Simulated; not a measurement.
## Enthalpy of formation of some intermetallic compounds

Method: r²SCAN+rVV10 in the unnamed code (PAW). References are measured values at room or unstated temperature, uncorrected unless marked, so that the deviations hold thermal and zero-point effects besides the level's error.

Values in eV/atom.

```
solid                                                           reference  r²SCAN+rVV10  deviation (eV/atom)
--------------------------------------------------------------  ---------  ------------  -------------------
CsCl-type NiAl                                                     -0.640        -0.669               -0.029
CsCl-type AuZn (cubic form, which distorts at low temperature)     -0.235        -0.221               +0.014
L1₂ (Cu3Au-type) Al₃Sc                                             -0.451        -0.495               -0.044
CsCl-type FeAl                                                     -0.260        -0.071               +0.189
TiAl₃ (I4/mmm, No. 139)                                            -0.379        -0.436               -0.057
L1₀ (CuAu-type) FePt                                               -0.238        -0.332               -0.094
CsCl-type CoAl                                                     -0.537        -0.537                0.000
CsCl-type RuAl                                                     -0.644        -0.698               -0.054
CsCl-type TiCo                                                     -0.428        -0.275               +0.153
CsCl-type CuZn                                                     -0.124        -0.112               +0.012
L1₀ (CuAu-type) CuAu                                               -0.093        -0.053               +0.040
L1₀ (CuAu-type) TiAl                                                -0.38        -0.452               -0.072
L1₂ (Cu3Au-type) Ni₃Al                                             -0.420        -0.420                0.000
A15 Nb₃Sn (cubic form, which distorts at low temperature)          -0.158        -0.269               -0.111
```

Over these 14 solids the mean deviation is -0.004 eV/atom, the mean absolute deviation 0.062 eV/atom (median 0.049 eV/atom), and the worst case CsCl-type FeAl at +0.189 eV/atom; the value is below the reference in 7 of 14 cases.

Spin–orbit coupling is left out, also for the solids with elements from indium on (CsCl-type AuZn, L1₀ (CuAu-type) FePt, L1₀ (CuAu-type) CuAu, A15 Nb3Sn); its size isn't shown.

Formation is from the elements' reference phases, gases as molecules.

Differences are worked out from the printed values.

The solid named is at each level's own relaxed cell; a reference phase can be a single point on another level's cell. Caveats: symmetry holds this phase in the static calculation, where it need not be a minimum (CsCl-type AuZn, A15 Nb3Sn). The unnamed code's density-functional and Hartree–Fock values are scalar-relativistic unless marked +SOC, with PAW data made under PBE.

Run without spin polarisation: TiAl3, L1₀ (CuAu-type) CuAu, L1₀ (CuAu-type) TiAl, A15 Nb3Sn. Meta-GGAs and exact exchange favour moments, which can bear on CsCl-type NiAl, L1₂ (Cu3Au-type) Al3Sc, CsCl-type FeAl, L1₀ (CuAu-type) FePt, CsCl-type CoAl, CsCl-type TiCo, L1₂ (Cu3Au-type) Ni3Al.

No starting moments are given for CsCl-type FeAl, which common density functionals make ferromagnetic. Its value may thus belong to a higher, non-magnetic state, and its deviation, the largest here, needn't be the level's own.

Density-functional runs with spin start from parallel moments for L1₀ (CuAu-type) FePt, parallel moments for L1₂ (Cu3Au-type) Ni3Al.

Not in this set, of the intermetallic compounds with a reference value in our tables and a result at some level: 150 for no value at r²SCAN+rVV10 (not run, a failed fit, an unstable or unbound cell, or a value held back for tests); 67 for a reference of another kind, counted apart; 4 for a run that ended without the magnetic order (r²SCAN+rVV10); 1 for a run that failed a test (r²SCAN+rVV10). These can be a level's best or worst cases. At least 23 more with a reference value are held back for tests. Solids without a released value at any level aren't counted. Sums of energies from LAMMPS, tight-binding programs and other DFT programs aren't taken. Layered and molecular crystals are counted apart.

References as tabulated in Wang et al. (2021), doi:10.1038/s41598-021-94550-5; Nepal et al. (2020), arXiv:2007.11150; Nepal et al. (2019), arXiv:1905.09348; Zope and Mishin (2003), arXiv:cond-mat/0306298.

The unnamed code is a first-principles code.
